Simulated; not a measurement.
Cell and atoms of liquid or glassy (it is in mid-quench) carbon (C64): The frame is taken from the quench, at a set temperature of 2025 K (mean kinetic temperature of the ramp that ends there 2656 K), run with the CHGNet potential and a short-range wall. The volume is set by the preparation, not predicted. It is a model cell: composition and starting density were chosen by hand, and all elements were melted together. Levels lie close to the Fermi energy in this frame, and no moments were tried. The stretch lasted under a few ps.

```yaml
crystal:
  lattice:
    - [8.79390, 0.00000, 0.00000]
    - [0.00000, 8.79390, 0.00000]
    - [0.00000, 0.00000, 8.79390]
  atoms:
    - { symbol: C, position: [0.10479, 0.17062, 0.76946] }
    - { symbol: C, position: [0.48492, 0.46550, 0.77743] }
    - { symbol: C, position: [0.49787, 0.70522, 0.52083] }
    - { symbol: C, position: [0.36300, 0.63055, 0.59176] }
    - { symbol: C, position: [0.19645, 0.85537, 0.92483] }
    - { symbol: C, position: [0.69942, 0.22366, 0.05869] }
    - { symbol: C, position: [0.66161, 0.63415, 0.55099] }
    - { symbol: C, position: [0.50504, 0.87891, 0.54484] }
    - { symbol: C, position: [0.43288, 0.80435, 0.93250] }
    - { symbol: C, position: [0.84874, 0.11184, 0.40984] }
    - { symbol: C, position: [0.47264, 0.08081, 0.37926] }
    - { symbol: C, position: [0.13964, 0.25679, 0.30933] }
    - { symbol: C, position: [0.69268, 0.61861, 0.73966] }
    - { symbol: C, position: [0.29121, 0.33460, 0.67108] }
    - { symbol: C, position: [0.85616, 0.49075, 0.18349] }
    - { symbol: C, position: [0.77991, 0.16802, 0.66193] }
    - { symbol: C, position: [0.23468, 0.26694, 0.80110] }
    - { symbol: C, position: [0.00105, 0.51794, 0.23286] }
    - { symbol: C, position: [0.00985, 0.06873, 0.87800] }
    - { symbol: C, position: [0.77068, 0.07271, 0.05812] }
    - { symbol: C, position: [0.30186, 0.78643, 0.99547] }
    - { symbol: C, position: [0.08187, 0.13564, 0.23007] }
    - { symbol: C, position: [0.50690, 0.32489, 0.87194] }
    - { symbol: C, position: [0.40565, 0.92779, 0.66048] }
    - { symbol: C, position: [0.41304, 0.21579, 0.18595] }
    - { symbol: C, position: [0.08045, 0.64055, 0.12454] }
    - { symbol: C, position: [0.39041, 0.19691, 0.35257] }
    - { symbol: C, position: [0.55836, 0.68065, 0.97338] }
    - { symbol: C, position: [0.72061, 0.52651, 0.09762] }
    - { symbol: C, position: [0.12769, 0.42873, 0.28113] }
    - { symbol: C, position: [0.39659, 0.47534, 0.65306] }
    - { symbol: C, position: [0.11074, 0.99245, 0.98312] }
    - { symbol: C, position: [0.79197, 0.00211, 0.18776] }
    - { symbol: C, position: [0.24709, 0.65073, 0.09170] }
    - { symbol: C, position: [0.21612, 0.62431, 0.58943] }
    - { symbol: C, position: [0.79707, 0.48270, 0.34130] }
    - { symbol: C, position: [0.06556, 0.64404, 0.60973] }
    - { symbol: C, position: [0.77501, 0.17584, 0.81473] }
    - { symbol: C, position: [0.41413, 0.86806, 0.78345] }
    - { symbol: C, position: [0.31014, 0.17202, 0.07678] }
    - { symbol: C, position: [0.03023, 0.83727, 0.93417] }
    - { symbol: C, position: [0.84655, 0.06991, 0.91196] }
    - { symbol: C, position: [0.70694, 0.65639, 0.01547] }
    - { symbol: C, position: [0.89534, 0.18694, 0.55414] }
    - { symbol: C, position: [0.59341, 0.45827, 0.12856] }
    - { symbol: C, position: [0.05574, 0.23914, 0.63788] }
    - { symbol: C, position: [0.48558, 0.60294, 0.12944] }
    - { symbol: C, position: [0.57410, 0.96230, 0.42080] }
    - { symbol: C, position: [0.17919, 0.08642, 0.10964] }
    - { symbol: C, position: [0.73753, 0.56767, 0.43513] }
    - { symbol: C, position: [0.33435, 0.57388, 0.19728] }
    - { symbol: C, position: [0.98975, 0.68608, 0.00455] }
    - { symbol: C, position: [0.83378, 0.66599, 0.77397] }
    - { symbol: C, position: [0.20143, 0.29149, 0.55210] }
    - { symbol: C, position: [0.54464, 0.30497, 0.15671] }
    - { symbol: C, position: [0.71355, 0.03697, 0.35547] }
    - { symbol: C, position: [0.91291, 0.66499, 0.63391] }
    - { symbol: C, position: [0.85619, 0.65960, 0.92366] }
    - { symbol: C, position: [0.63849, 0.25075, 0.90336] }
    - { symbol: C, position: [0.27453, 0.48929, 0.30444] }
    - { symbol: C, position: [0.24537, 0.27676, 0.41134] }
    - { symbol: C, position: [0.34051, 0.24652, 0.91849] }
    - { symbol: C, position: [0.57319, 0.61234, 0.82541] }
    - { symbol: C, position: [0.93586, 0.07750, 0.27353] }
```

Level of theory: PBE, scalar-relativistic without spin-orbit coupling (plane waves to 420 eV, PAW). Sampling: one k-point at (1/4, 1/4, 1/4); Fermi-Dirac width 0.1 eV; no spin polarisation. One k-point is coarse where levels lie close to the Fermi energy, as here: forces can move by some tenths of an eV/Å on a denser mesh.

Q: What static pressure (without the ions' kinetic part) does the frame have on this sampling and cutoff?

A: 5.42 GPa

Q: Give the DFT forces beside those of the CHGNet potential, and the mean absolute difference of the components.

A: 
```tsv
atom	Fx	Fy	Fz	Fx CHGNet	Fy CHGNet	Fz CHGNet
C1	-3.84	0.81	1.48	-3.61	-0.01	0.56
C2	1.63	0.85	1.44	1.09	1.06	1.38
C3	0.83	1.69	2.39	1.38	0.90	2.41
C4	4.05	-2.44	-1.67	3.08	-1.68	-1.03
C5	-9.51	6.58	-2.82	-7.47	4.27	-2.01
C6	-6.31	-1.15	-1.27	-6.14	0.08	-0.29
C7	-2.54	-0.63	1.34	-3.48	0.42	2.57
C8	-0.16	-3.76	-2.79	0.38	-1.58	-2.29
C9	6.70	0.29	-2.37	6.43	0.20	-3.95
C10	1.56	0.20	-0.48	1.10	-0.44	-0.96
C11	3.09	-3.22	1.88	0.50	-2.17	2.20
C12	-4.81	6.17	-3.27	-4.15	3.17	-2.14
C13	-1.23	1.71	-6.75	-1.52	0.68	-8.43
C14	1.05	3.11	-2.80	1.53	2.92	-1.99
C15	-2.57	-2.04	4.54	-1.90	-1.54	5.42
C16	2.63	1.30	-0.52	2.39	0.72	-0.47
C17	2.67	-2.38	3.48	2.80	-1.21	3.28
C18	4.78	2.31	-5.01	4.70	3.12	-4.88
C19	0.34	1.59	-0.82	0.68	1.94	0.09
C20	-0.73	2.84	-2.56	-0.93	2.43	-1.64
C21	-0.32	-7.71	5.71	-1.39	-5.89	5.94
C22	-0.87	-3.13	-1.32	-0.49	-0.81	-0.02
C23	-4.35	0.90	-0.41	-3.73	-0.69	-0.94
C24	1.19	1.74	-4.03	1.10	1.03	-3.35
C25	0.13	1.25	1.17	0.61	2.01	0.36
C26	0.05	-1.69	-0.72	0.28	-1.92	-0.06
C27	-2.27	1.52	-0.80	-0.72	0.52	-0.34
C28	-5.80	2.62	1.68	-5.10	2.51	2.45
C29	6.94	0.95	0.56	6.53	0.04	0.21
C30	-2.79	-1.67	0.39	-0.79	-1.30	0.12
C31	-1.07	-3.48	2.42	-1.10	-2.96	2.23
C32	1.40	-1.24	0.04	-0.28	-1.37	-1.00
C33	2.45	-0.35	7.03	2.21	0.27	6.40
C34	-4.22	3.66	0.78	-3.32	2.50	0.60
C35	-7.25	2.74	-0.21	-5.83	2.24	-0.30
C36	0.95	-0.95	-3.31	0.45	-0.70	-2.63
C37	0.47	0.37	0.21	0.54	0.24	-0.10
C38	-4.27	1.06	-1.32	-3.74	0.64	-0.37
C39	0.15	-0.68	6.32	0.85	-1.20	5.75
C40	2.00	1.40	-3.61	0.67	1.00	-2.97
C41	4.07	-2.80	1.13	3.51	-0.81	1.33
C42	2.93	1.96	-0.78	2.09	1.19	-2.00
C43	6.83	0.48	-1.10	5.67	0.96	-0.92
C44	-0.72	-1.38	1.68	-0.17	-0.75	1.47
C45	-9.73	-1.39	3.93	-8.95	0.06	2.94
C46	-2.06	-2.61	-6.04	-1.89	-2.17	-4.46
C47	1.43	-5.13	-0.07	1.33	-3.45	-0.48
C48	-0.94	4.59	-0.44	-0.42	3.82	-1.29
C49	-3.35	-0.69	0.20	-0.93	-0.29	-0.70
C50	-1.30	0.59	2.86	-0.65	0.57	2.06
C51	4.97	2.78	-3.45	2.83	2.17	-2.67
C52	0.85	4.23	-0.81	0.40	3.27	-1.71
C53	1.35	0.13	-3.88	1.93	0.48	-2.70
C54	-3.25	0.48	5.88	-3.24	-0.16	4.89
C55	5.59	1.29	-2.36	6.44	-1.37	-1.97
C56	0.50	-1.86	-1.00	1.37	-1.96	-0.59
C57	6.44	-0.21	0.93	5.26	-0.38	0.18
C58	-2.45	0.59	4.47	-2.06	-0.10	5.20
C59	5.12	-1.20	1.63	4.01	-1.07	1.67
C60	-1.84	-3.22	1.85	-2.39	-1.35	0.60
C61	7.96	-1.94	-0.33	5.84	-3.35	-0.86
C62	1.97	0.44	1.69	1.80	0.22	1.24
C63	-4.23	-5.58	0.18	-3.28	-4.33	-0.91
C64	-0.31	-0.67	-0.18	-2.12	-0.62	-0.14
```
(forces in eV/Å)
Mean absolute difference 0.751 eV/Å against an r.m.s. DFT component of 3.13 eV/Å.
